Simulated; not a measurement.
Consider TiPbO3 in the cubic perovskite structure (space group Pm-3m, No. 221; a = 3.9350 Å).

The values are results of Kohn–Sham DFT with the r2SCAN functional, run with PAW and 500 eV plane waves, spin-orbit coupling left out, not measurements.

One change was made to it. Results:

```
quantity                                  base        after
-----------------------------  ---------------  -----------
shortest interatomic distance         196.8 pm     196.2 pm
density                             8.26 g/cm³   8.34 g/cm³
band gap                               1.92 eV      1.91 eV
gap character                  indirect, X → Γ    unchanged
```

Which change produced these results?
A) 4.2 GPa
B) −2 GPa
C) 1.8 GPa
D) 18 GPa
E) 9 GPa

C, 1.8 GPa. For comparison, the band gap in the other runs: 18 GPa gives 1.79 eV; 4.2 GPa gives 1.89 eV; 9 GPa gives 1.86 eV; −2 GPa gives 1.93 eV.

With Pb present, leaving out spin-orbit coupling can shift gaps and masses markedly. Each relaxation kept the symmetry of its starting cell; stability was not tested. The cubic phase is the high-temperature form of PbTiO3; at room temperature and ambient pressure the real material is tetragonal and ferroelectric. No spin polarisation for TiPbO3.
